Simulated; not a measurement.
SnSe (model structure, started from the rocksalt type, Fm-3m, No. 225, 2 atoms in the cell) was calculated with PBEsol (PAW).

Numerical settings: plane-wave cutoff 500 eV, 12×12×12 k mesh, Fermi–Dirac smearing 0.05 eV, scalar-relativistic PAW data made under PBE.

Cell (relaxed at this level):

```
CELL_PARAMETERS angstrom
      0.00000     2.97519     2.97519
      2.97519     0.00000     2.97519
      2.97519     2.97519     0.00000
ATOMIC_POSITIONS crystal
  Se 0.00000 0.00000 0.00000
  Sn 0.50000 0.50000 0.50000
```

### Question
Give the computed band gap.

### Answer

* **band gap**: 0.33 eV (on the SCF k mesh)

Note: the relaxation could raise the start's symmetry but not lower it, so the cell can be a saddle point.

Spin–orbit coupling is not included.

Static lattice: no zero-point or thermal effects.

It cost roughly 30 core-seconds of CPU time.

A model structure was made by putting elements into a prototype or built by hand; it is no filed structure, need not be a known phase, and can be a saddle point held by its symmetry.
